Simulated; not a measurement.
Subject: the energy of the reaction as written. Reaction: 32 HfO2 (P2₁/c) + 36 Sc (hcp) → cell A + cell B. The sign is products less reactants.

Cell A: a supercell of 96 sites of HfO2 (P2₁/c) with one empty O site amid 4 Hf; spin state with PBE: run without spin, k-point mesh 2×2×2.
```xyz
95
Lattice="10.3222 0.0000 -0.0102 0.0000 10.4237 0.0000 -1.7858 0.0000 10.5544" Properties=species:S:1:pos:R:3 pbc="T T T"
Hf     0.7951     2.3848     3.7368
Hf     3.4776     2.8262     1.5333
Hf     3.0352     4.9841     4.1719
Hf     1.2369     0.2225     1.1005
O      1.4504     3.8911     5.1529
O      2.8219     1.3384     0.1214
O      2.3788     1.2693     2.7620
O      1.8937     3.9472     2.5090
O      0.0367     1.7120     1.8415
O      4.2339     3.4942     3.4316
O      4.6812     4.3146     0.7917
O     -0.4020     0.8844     4.4742
Hf    -0.1020     2.3856     9.0148
Hf     2.5836     2.8351     6.8151
Hf     2.1381     4.9845     9.4509
Hf     0.3381     0.2295     6.3810
O      0.5546     3.8697    10.4294
O      1.9256     1.3398     5.3994
O      1.4829     1.2671     8.0385
O      1.0047     3.9436     7.7963
O     -0.8564     1.7109     7.1150
O      3.3444     3.5013     8.7115
O      3.7840     4.3227     6.0717
O     -1.3054     0.8948     9.7550
Hf     0.7855     7.5902     3.7517
Hf     3.4769     8.0471     1.5402
Hf     3.0412    10.1978     4.1751
Hf     1.2294     5.4355     1.1014
O      1.4771     9.0246     5.1614
O      2.8196     6.5511     0.1267
O      2.3701     6.4860     2.8096
O      1.8971     9.1658     2.5144
O      0.0306     6.9160     1.8333
O      4.2432     8.7214     3.4277
O      4.6779     9.5281     0.7942
O     -0.3932     6.1042     4.4824
Hf    -0.1067     7.5957     9.0097
Hf     2.5697     8.0419     6.8084
Hf     2.1347    10.2004     9.4510
Hf     0.3568     5.4546     6.3789
O      0.5507     9.0822    10.4285
O      1.4897     6.4753     8.0047
O      0.9922     9.1624     7.7904
O     -0.8647     6.9257     7.1183
O      3.3275     8.7032     8.7159
O      3.7879     9.5368     6.0735
O     -1.3040     6.1045     9.7528
Hf     5.9568     2.3832     3.7302
Hf     8.6396     2.8276     1.5274
Hf     8.2035     4.9840     4.1731
Hf     6.3982     0.2214     1.0921
O      6.5977     3.8782     5.1420
O      7.9832     1.3386     0.1149
O      7.5400     1.2646     2.7519
O      7.0585     3.9448     2.5071
O      5.1985     1.7110     1.8315
O      9.4011     3.5014     3.4220
O      9.8445     4.3118     0.7816
O      4.7531     0.8949     4.4700
Hf     5.0602     2.3806     9.0075
Hf     7.7471     2.8368     6.8025
Hf     7.2981     4.9891     9.4417
Hf     5.5049     0.2261     6.3708
O      5.7164     3.8700    10.4222
O      7.0928     1.3450     5.3904
O      6.6446     1.2648     8.0311
O      6.1615     3.9482     7.7833
O      4.3037     1.7168     7.1102
O      8.5028     3.5024     8.6997
O      8.9487     4.3090     6.0511
O      3.8570     0.8909     9.7474
Hf     5.9550     7.5943     3.7315
Hf     8.6397     8.0384     1.5307
Hf     8.1920    10.2001     4.1671
Hf     6.3981     5.4350     1.0931
O      6.6073     9.0861     5.1467
O      7.9800     6.5507     0.1127
O      7.5363     6.4757     2.7535
O      7.0495     9.1576     2.5052
O      5.1894     6.9165     1.8400
O      9.3804     8.7054     3.4337
O      9.8392     9.5307     0.7925
O      4.7311     6.1245     4.4838
Hf     5.0499     7.5952     9.0054
Hf     7.7426     8.0443     6.8065
Hf     7.2981    10.2010     9.4472
Hf     5.5027     5.4405     6.3697
O      5.7130     9.0814    10.4220
O      7.0894     6.5541     5.3895
O      6.6368     6.4797     8.0278
O      6.1584     9.1586     7.7854
O      4.2887     6.9219     7.1057
O      8.4998     8.7109     8.7079
O      8.9484     9.5317     6.0686
O      3.8524     6.1061     9.7509
```

Cell B: a supercell of 36 sites of Sc (hcp, P6₃/mmc) with O off the lattice sites (6 Sc at 2.25 Å); spin state with PBE: run without spin, k-point mesh 4×4×4.
```
Sc36O
1.0
    9.95324     0.00000     0.00000
   -4.97662     8.61976     0.00000
    0.00000     0.00000    10.36991
Sc O
36 1
Cartesian
  0.00037   1.91572   1.30510
  1.65887   0.95298   3.89283
 -0.00724   1.91132   6.47959
  1.65887   0.97429   9.08269
 -1.66044   4.78966   1.28997
 -0.00413   3.83339   3.89283
 -1.70613   4.81604   6.51556
  0.01432   3.82273   9.08269
 -3.31775   7.66021   1.28997
 -1.66044   6.70336   3.89499
 -3.31775   7.60745   6.51556
 -1.70613   6.67698   9.03931
  3.31737   1.91572   1.30510
  4.97699   0.95754   3.87985
  3.32499   1.91132   6.47959
  4.96938   0.96193   9.07528
  1.65887   4.78832   1.30510
  3.32188   3.83339   3.89283
  1.65887   4.79711   6.47959
  3.30342   3.82273   9.08269
 -0.00413   7.65963   1.29212
  1.65887   6.70469   3.87985
  0.01432   7.67028   6.47218
  1.65887   6.69590   9.07528
  6.63549   1.92027   1.29212
  8.29399   0.95754   3.87985
  6.63549   1.89896   6.47218
  8.30161   0.96193   9.07528
  4.97818   4.78966   1.28997
  6.63549   3.83281   3.89499
  5.02387   4.81604   6.51556
  6.63549   3.88557   9.03931
  3.32188   7.65963   1.29212
  4.97818   6.70336   3.89499
  3.30342   7.67028   6.47218
  5.02387   6.67698   9.03931
 -3.31775   5.74651   7.77743
```

Reference: HfO2 (P2₁/c), 96 atoms in the cell, the relaxed perfect crystal repeated, atoms not moved again, k-point mesh 2×2×2 on the run's own vectors.

Reference: Sc (hcp, P6₃/mmc), 36 atoms in the cell, the relaxed perfect crystal repeated, atoms not moved again, k-point mesh 4×4×4 on the run's own vectors.

Computed with an electronic-structure code (plane waves, PAW), the program's default PAW set, cutoff 420 eV, 500 eV for r2SCAN. The structures are at rest with PBE, within the held lattices; other levels are single points on them. Neutral cells; Fermi-Dirac smearing of at most 0.10 eV in the solids, energies taken to zero width. The lattices are those relaxed with PBE, so at other levels the solids can be strained, which adds to the spread. Larger cells are relaxed from a start prepared with the learned potential CHGNet (cell A on the k-point mesh given, cell B on a coarser one, 3×3×3) till forces fall under 0.03 eV/Å, which some starts already meet. A dispersion term (D3(BJ), or D4 for r2SCAN) was computed beside these levels and is taken off wherever the name lacks it. The PAW files were made for PBE and serve at the other functionals too. Space groups of crystals are read within 0.01 Å. No zero-point or thermal terms. The structures are the rest points that the relaxations reached, not proven lowest. Spin-orbit coupling is left out. Values are for these cell sizes. Cell B has symmetry P-3m1 within 0.02 Å and got no random move, so less symmetric positions, which may lie lower, weren't tried.

Levels: PBE, PBE+D3(BJ), r2SCAN, r2SCAN+D4.

### Question
Do the levels agree on the sign?

### Answer
uphill: PBE (0.37), PBE+D3(BJ) (0.40), r2SCAN (0.43), r2SCAN+D4 (0.44) (values in eV; within 0.05 eV of zero counts as too close to call). The levels shown span 0.07 eV, from PBE (0.37) to r2SCAN+D4 (0.44).

The program is a first-principles code.
